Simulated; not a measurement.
# By hand: formation energy of the neutral V_C in ScC (rock salt, Fm-3m)

Consider the formation energy of the neutral V_C in ScC (rock salt, Fm-3m). Reaction: 8 ScC (rock salt) → cell A + C (graphite).

A: a supercell of 16 sites of ScC (rock salt, Fm-3m) with one empty C site amid 6 Sc; the host is a cell from a database of computed structures that this text hasn't matched to a measured one; spin state with PBE: run without spin.

Setting: static, neutral cells (PAW) whose structures rest at the PBE+D3(BJ) level. The program runs with its default PAW set. The cell is small for its defects, so this is an ordered compound on the host's lattice rather than an isolated defect. The value holds for the reservoirs listed; other chemical potentials shift it. Cell A has symmetry Fm-3m and got no random move, so less symmetric positions, which may lie lower, weren't tried.

Total energies of the cells in eV, at zero smearing width. They compare only within one column; the weights balance every element.

```csv
cell,atoms,weight,PBE+D3(BJ)
A: ScC:V_C,15,+1,-18852.29701
C (graphite),4,+1/4,-1004.33912
ScC (rock salt),16,−1,-19101.72454
```

PBE+D3(BJ): (-18852.29701) + 1/4 × (-1004.33912) − (-19101.72454) = -1.657 eV.

What follows from the PBE+D3(BJ) value: The value above is the C-rich limit, with C (graphite) as reservoir. The host forms with -0.21 eV/atom at this level, so before it gives way to its other element Δμ(C) can go down to -0.21 × 2 = -0.42 eV, counting only the two elements as rivals. The defect releases 1 C, so the C-poor limit is -1.66 + 1 × (-0.42) = -2.08 eV. Both limits are negative, so at this level the fully occupied rock salt lowers its energy by giving up carbon anywhere in this range. The limits are thus formal: the full compound isn't stable between them, and the value isn't the cost of a rare defect in a stable host.
